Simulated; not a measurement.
In a free linear chain of Hf atoms, spin-degenerate bands cross the Fermi level 4 times between Γ and the zone edge.

The numbers are results of PBE (plane waves to 420 eV, PAW), not measurements. Mesh 1×1×58. Collinear spin, started with parallel moments, which vanish. It repeats along c; a and b span vacuum. A hypothetical model. Symmetry and one short period hold its shape; lower forms weren't sought. Pairing along the axis, which can open a gap, is among the distortions not tried. Values not marked SOC lack spin–orbit coupling.

Problem. What are the conductance and the two-terminal resistance of a perfect, endless piece?

Solution. Each crossing on the half of the zone with k > 0 has a partner at −k, so it gives one mode in each direction. Counting spin there are 8 modes, each carrying e²/h = 38.74 μS. G = 8 × 38.74 = 309.9 μS and R = 1/G = 3.23 kΩ, whatever the length. Scattering by phonons, roughness and contacts can only raise R.
